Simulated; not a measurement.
```xyz
56
Lattice="7.5910 0.0000 0.0000 0.0000 7.1544 0.0000 0.0000 0.0000 32.9467" Properties=species:S:1:pos:R:3 pbc="T T T"
Cd    -0.0870     0.0495     0.1470
Se     0.0665     2.7157     0.1076
Cd     5.1477     3.6267     0.1470
Se     4.9942     6.2929     0.1076
Cd     3.7495     0.0398     2.3048
Se     3.8350     2.7244     2.3062
Cd     1.3112     3.6170     2.3048
Se     1.2257     6.3016     2.3062
Cd    -0.0225     0.0385     4.5071
Se     0.0224     2.7268     4.4914
Cd     5.0831     3.6157     4.5071
Se     5.0382     6.3040     4.4914
Cd     3.7837     0.0335     6.6922
Se     3.8095     2.7238     6.6922
Cd     1.2769     3.6107     6.6922
Se     1.2512     6.3010     6.6922
Cd    -0.0225     0.0385     8.8773
Se     0.0224     2.7268     8.8930
Cd     5.0831     3.6157     8.8773
Se     5.0382     6.3040     8.8930
Cd     3.7495     0.0398    11.0795
Se     3.8350     2.7244    11.0782
Cd     1.3112     3.6170    11.0795
Se     1.2257     6.3016    11.0782
Cd    -0.0870     0.0495    13.2373
Se     0.0665     2.7157    13.2768
Cd     5.1477     3.6267    13.2373
Se     4.9942     6.2929    13.2768
Cd     3.7877    -0.1108    15.5547
Te     3.9823     2.6996    15.6524
Cd     1.2730     3.4664    15.5547
Te     1.0783     6.2768    15.6524
Cd    -0.0966    -0.0779    18.1405
Te     0.2543     2.7066    18.1247
Cd     5.1572     3.4993    18.1405
Te     4.8063     6.2838    18.1247
Cd     3.6698    -0.0781    20.6350
Te     4.0760     2.6988    20.6591
Cd     1.3908     3.4991    20.6350
Te     0.9846     6.2760    20.6591
Cd    -0.1417    -0.0667    23.1655
Te     0.2943     2.7047    23.1655
Cd     5.2024     3.5106    23.1655
Te     4.7664     6.2819    23.1655
Cd     3.6698    -0.0781    25.6960
Te     4.0760     2.6988    25.6720
Cd     1.3908     3.4991    25.6960
Te     0.9846     6.2760    25.6720
Cd    -0.0966    -0.0779    28.1905
Te     0.2543     2.7066    28.2063
Cd     5.1572     3.4993    28.1905
Te     4.8063     6.2838    28.2063
Cd     3.7877    -0.1108    30.7763
Te     3.9823     2.6996    30.6786
Cd     1.2730     3.4664    30.7763
Te     1.0783     6.2768    30.6786
```

Calculation: PBE (plane waves to 420 eV, PAW). Scalar-relativistic, without spin–orbit coupling; with elements this heavy it can move edges by tenths of an eV. Its k-point mesh 3×4×1, Fermi–Dirac width 0.01 eV.

This cell holds two materials in layers. Name them, and give its gap and band alignment.

A (11-20) superlattice of 7 layers of CdSe and 7 of CdTe (both in the wurtzite type), in-plane lattice that of CdSe; the cell holds Cd28Se14Te14 (CdTe held in this type, which need not be the stable form). Offsets are the edge of CdTe less that of CdSe.
The strain of bulk CdTe held on this lattice, in plane and along the normal is -6.24 and -6.67 %, then +7.69 % and the PBE gap of the superlattice over the mesh and listed points off it comes out as 0.36 eV. The valence offset, CdTe less CdSe (PBE) is +0.56 eV.
